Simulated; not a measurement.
Consider a 20-atom supercell of KTaO3 in the cubic perovskite structure (space group Pm-3m, No. 221; a = 3.9842 Å) at its relaxed geometry.

The values are results of plane-wave PAW DFT at the PBEsol level (unnamed code 420 eV), no spin-orbit coupling, earlier PAW set, not measurements.

For the base:

| Item | Result |
|---|---|
| Gap of the supercell | 2.15 eV |
| Pressure | 0.0 GPa |
| Mean distance from the defect site to its nearest host atoms | 2.82 Å |

Now apply this change: one K atom is replaced by Na, atoms relaxed at fixed cell, starting from a slightly rattled geometry.

Task: Estimate the effect on the gap of the supercell.

Result: The gap of the supercell goes up by 0.025 eV (2.15 eV → 2.17 eV).

Task: What happens to the total moment of the cell?

Result: The total moment of the cell amounts to 0.0 μB.

Task: Estimate the effect on the pressure.

Result: The pressure goes from zero to -1.5 GPa.

Task: What does the calculation give for the mean distance from the defect site to its nearest host atoms after the change?

Result: The mean distance from the defect site to its nearest host atoms is nearly the same (2.82 Å against 2.81 Å).

Task: What does the calculation give for the largest displacement of a host atom from its site in the perfect cell after the change?

Result: The largest displacement of a host atom from its site in the perfect cell amounts to 0.02 Å.

Other magnetic orders, which the real material may have, were not ruled out. In so small a cell the defect repeats every few ångströms: this is an ordered compound, not a dilute defect. With Ta present, leaving out spin-orbit coupling can change the band edges. Seeded moments were not kept for Na on a K site. The defect cell is spin-polarised and ends with 0.0 μB.
